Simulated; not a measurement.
RuP2 (Pnnm, No. 58, 6 atoms in the cell; start mp-1413), treated with PBEsol+SOC (PAW).

Settings: plane-wave cutoff 520 eV, 8×6×12 k mesh (along the axes of the cell as run), Fermi–Dirac smearing 0.01 eV, PAW data made under PBE.

Cell (relaxed with PBEsol):

```xyz
6
Lattice="5.1029 0.0000 0.0000 0.0000 5.8687 0.0000 0.0000 0.0000 2.8621" Properties=species:S:1:pos:R:3 pbc="T T T"
P      1.7224     5.1165     1.4310
P      3.3805     0.7522     1.4310
P      4.2738     3.6866     0.0000
P      0.8291     2.1822     0.0000
Ru     2.5515     2.9344     1.4310
Ru     0.0000     0.0000     0.0000
```

Problem. What does this level give for the band gap, smallest direct gap on the k points sampled and Γ–Γ gap?

Solution. 
* **band gap**: 0.46 eV (indirect)
* **smallest direct gap on the k points sampled**: 1.04 eV
* **Γ–Γ gap**: 1.90 eV

The result took about 6 core-minutes (a rough figure).

A start named mp-… is a Materials Project structure, which need not be a measured phase.

The program is an electronic-structure code.
